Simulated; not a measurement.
Consider a 32-atom cell of (Pb,Sn)(Se,Te) started in the rock salt structure, site fractions Pb 0.375, Sn 0.625, Se 0.625, Te 0.375, short-range order -0.24 among the nearest mixed sites of the first mixed sublattice (0 is random, a negative value favours unlike neighbours), space group Immm at the end, an ordered arrangement that its symmetry holds. Its start:

```xyz
32
Lattice="-6.2429 6.2367 6.2415 6.2429 -6.2367 6.2415 6.2429 6.2367 -6.2415" Properties=species:S:1:pos:R:3 pbc="T T T"
Pb     6.2429     3.1184    -3.1470
Pb     6.2429    -0.1198     0.0000
Pb     6.2429    -3.1184     3.1452
Sn     3.1215     6.2367    -3.1208
Sn     0.0000     0.1069     0.0000
Sn     2.9680     3.1184     0.0000
Sn     3.1215     0.0000     3.1208
Pb     6.2429     3.1184     3.1470
Sn     3.2749    -3.1184     6.2415
Sn     0.0000     6.1298     0.0000
Pb     0.0000     3.1184     3.0963
Sn     3.1215     6.2367     3.1208
Pb     0.0000     0.1198     6.2415
Sn     3.0102     3.1184     6.2415
Sn    -3.1215     6.2367     3.1208
Sn    -3.0102     3.1184     6.2415
Se     3.1465    -0.0002     6.2415
Te    -3.0909     3.1184     3.1198
Se     3.0964     6.2365     0.0000
Se     0.0000     3.1184     6.2415
Te     3.0909     3.1184     3.1198
Se     0.0000     0.0147     9.3939
Te     0.0000     9.3551     0.0000
Se     3.0964     0.0002     0.0000
Se     0.0000     6.2220     3.0892
Te     3.1520    -3.1184     3.1217
Se     9.3894     0.0002     0.0000
Se     0.0000     3.1184     0.0000
Te     3.0909     3.1184    -3.1198
Se     0.0000     0.0147     3.0892
Te     6.2429     3.1184     0.0000
Se     6.2429    -0.0147     3.1523
```

The mixing enthalpy is taken against the end members in the rock salt type (which need not be the stable form of SnSe), relaxed in the same cell and mesh, weighted by the products of the site fractions, with SnSe and SnTe held in the symmetric form, which may not be a minimum.

Method: PBE (plane waves to 420 eV, PAW). No spin–orbit coupling; with elements this heavy it can move edges by tenths of an eV. Its k-point mesh 3×3×3, Fermi–Dirac width 0.01 eV.

```tsv
end member	weight	volume per atom (Å³)
PbSe	0.234	30.14
PbTe	0.141	35.52
SnSe	0.391	27.82
SnTe	0.234	32.92
```

Task: Predict the alloy's volume, bond lengths, mixing enthalpy and gap.

Result: volume per atom: 30.80 Å³
Se–Sn bonds (within 1.22 times the sum of covalent radii): 3.116 Å on average, from 3.047 to 3.137 (38)
Pb–Se bonds (within 1.22 times the sum of covalent radii): 3.141 Å on average, from 3.057 to 3.175 (22)
Sn–Te bonds (within 1.22 times the sum of covalent radii): 3.155 Å on average, from 3.131 to 3.227 (22)
Pb–Te bonds (within 1.22 times the sum of covalent radii): 3.146 Å on average, from 3.134 to 3.205 (14)
mixing enthalpy per site of the first mixed sublattice: 65 meV
departure of the mean lattice parameter from Vegard's line: +0.3 %
PBE gap over the mesh and listed points off it: 0.22 eV
